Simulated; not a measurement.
**CsCl-type AlPd (structure not from a measured cell): properties by level of theory**

```tsv
level (code)	equilibrium lattice constant a (Å)	bulk modulus (GPa)	cohesive energy (eV/atom)
LDA	(withheld)	(withheld)	5.46
PBE	3.076	155	(withheld)
PBEsol	(withheld)	171	5.02
r²SCAN	3.052	170	(withheld)
```

Problem. Some entries are withheld; supply them.

Solution. 
- LDA, equilibrium lattice constant a (Å): 3.016
- LDA, bulk modulus (GPa): 183
- PBE, cohesive energy (eV/atom): 4.44
- PBEsol, equilibrium lattice constant a (Å): 3.042
- r²SCAN, cohesive energy (eV/atom): 4.73

Caveats: the bulk modulus is −V dP/dV from two relaxed cells at ±2 % in volume (LDA, PBE, PBEsol, r²SCAN); the relaxation could not lower the start's symmetry, so the cell can be a saddle point above a distorted one (LDA, PBE, PBEsol, r²SCAN). The program's density-functional and Hartree–Fock values are scalar-relativistic unless marked +SOC, with PAW data made under PBE.
